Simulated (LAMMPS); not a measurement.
An MD run on 160 Cd and 160 Se atoms arriving one at a time, 3 ps apart with 0.2 eV each, on 1176 Å² of the (001) face of ZnSe (zinc blende) held at 1080 K.

Model: classical MD, pair style sw, file CdTeZnSeHgS0.sw; code LAMMPS.

| Quantity | Result |
|---|---|
| crystalline share of the atoms inside the film | 0.91 |
| mean coordination inside the film | 3.70 |
| mean height of the film | 7.4 Å |
| rms roughness | 1.2 Å |
| share of arrivals that stuck | 314 of 320 |
| share of arrivals found below the old surface | 2 of 314 |
| substrate atoms found in the film | 2 |
| film grown | crystalline |
| composition of the film | 50 % Cd, 50 % Se |
| cost | very roughly 22 core-minutes |

Potential: file CdTeZnSeHgS0.sw of the LAMMPS distribution; its header cites Zhou, Ward, Martin, van Swol, Cruz-Campa, and D. Zubia, Phys. Rev. B, 88, 085309 (2013).

Caution: growth rates of MD are many orders above those of real deposition. Caution: the face is polar, and the species on top of the substrate isn't recorded.
